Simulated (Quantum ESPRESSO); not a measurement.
A user runs Quantum ESPRESSO on a (100) slab of AuZn (cut from a parent of space group no. 221; 8 atoms in the cell) and asks whether the run is sound. The aim is a self-consistent single point with DFT, revPBE, plane waves, PseudoDojo standard norm-conserving (PBE) pseudopotentials.

Cell that was meant: a = 3.0990 Å, b = 3.0990 Å, c = 27.0250 Å, α = 90.00°, β = 90.00°, γ = 90.00°.

Part of the input:

```fortran
 occupations = 'smearing'
 smearing = 'gaussian'
 degauss = 0.0073499
 nbnd = 78
 input_dft = 'revpbe'
/
&ELECTRONS
```

Output, abridged:

```
     G-vector sticks info
     --------------------
     sticks:   dense  smooth     PW     G-vecs:    dense   smooth      PW
   [... lines left out ...]
        k(    3) = (   0.0000000   0.4000000   0.0000000), wk =   0.3200000
        k(    4) = (   0.2000000   0.2000000   0.0000000), wk =   0.3200000
        k(    5) = (   0.2000000   0.4000000   0.0000000), wk =   0.6400000
        k(    6) = (   0.4000000   0.4000000   0.0000000), wk =   0.3200000

     Dense  grid:   185463 G-vectors     FFT dimensions: (  36,  36, 300)

     Initial potential from superposition of free atoms

     starting charge     155.9990, renormalised to     156.0000

     negative rho (up, down):  2.612E-05 0.000E+00
     Self-consistent Calculation

     iteration #  1     ecut=    85.00 Ry     beta= 0.20

     Threshold (ethr) on eigenvalues was too large:
     Diagonalizing with lowered threshold

     negative rho (up, down):  1.527E-05 0.000E+00

     total energy              =   -2858.38161281 Ry
     estimated scf accuracy    <       0.50958719 Ry

     iteration #  2     ecut=    85.00 Ry     beta= 0.20

     negative rho (up, down):  1.424E-05 0.000E+00

     total energy              =   -2858.19627839 Ry
     estimated scf accuracy    <       9.52189665 Ry

     iteration #  3     ecut=    85.00 Ry     beta= 0.20

     negative rho (up, down):  6.760E-06 0.000E+00

     total energy              =   -2858.41022109 Ry
     estimated scf accuracy    <       0.21696613 Ry

   [... 20 blocks of this kind left out ...]

     iteration # 24     ecut=    85.00 Ry     beta= 0.20

     total energy              =   -2858.42100409 Ry
     estimated scf accuracy    <          2.1E-10 Ry

     iteration # 25     ecut=    85.00 Ry     beta= 0.20
     End of self-consistent calculation

   [... 7 lines left out ...]

   [... 7 lines left out ...]

     the Fermi energy is     8.2145 ev

!    total energy              =   -2858.42100409 Ry
     estimated scf accuracy    <          3.3E-11 Ry
     smearing contrib. (-TS)   =      -0.00000000 Ry
     internal energy E=F+TS    =   -2858.42100409 Ry

     convergence has been achieved in  25 iterations

     Forces acting on atoms (cartesian axes, Ry/au):

     atom    1 type  1   force =     0.00000000    0.00000000   -0.01191000
     atom    2 type  1   force =     0.00000000    0.00000000   -0.00136041
     atom    3 type  1   force =     0.00000000    0.00000000    0.01726994
     atom    4 type  1   force =     0.00000000    0.00000000    0.01534895
   [... lines left out ...]

     Total force =     0.036991     Total SCF correction =     0.000063

          total   stress  (Ry/bohr**3)                   (kbar)     P=       42.28
   0.00029556   0.00000000   0.00000000           43.48        0.00        0.00
   0.00000000   0.00029556   0.00000000            0.00       43.48        0.00
   0.00000000   0.00000000   0.00027108            0.00        0.00       39.88

   JOB DONE.
```

Question: Is anything amiss in this input, and did it matter?

Answer: The run is not sound. The fault is too few bands. Each band holds two electrons without spin (one with spinors), and smearing needs some empty bands above the Fermi level. To fix it, raise the band count or leave it to the default. The run converged in 25 iterations without an error; against the sound input the free energy rises by 101 meV/atom and the largest force goes from 0.604 to 0.462 eV/Å.

The sound input it was made from differs as follows (other fixes are possible):
```diff
- nbnd = 78
```

With that input, the run converged in 20 iterations: free energy E − TS -38891.6052 eV; Fermi level (on the code's own zero) 6.97 eV; pressure averaged over the cell with its vacuum 3.78 GPa; largest force (vector length) 0.604 eV/Å (DFT, revPBE, plane waves, PseudoDojo standard norm-conserving (PBE) pseudopotentials).

On the sound input: the starting cell has typed, rounded lattice constants, without a prior relaxation at this level. The slab is cut from that crystal, and its faces are unrelaxed. Its lattice was rescaled in the plane by a random factor within 2.5 % of one. The two faces of this cut differ, and no dipole correction was used. Without a gap this mesh is coarse (it stands for a supercell whose shortest in-plane vector is 15 Å).
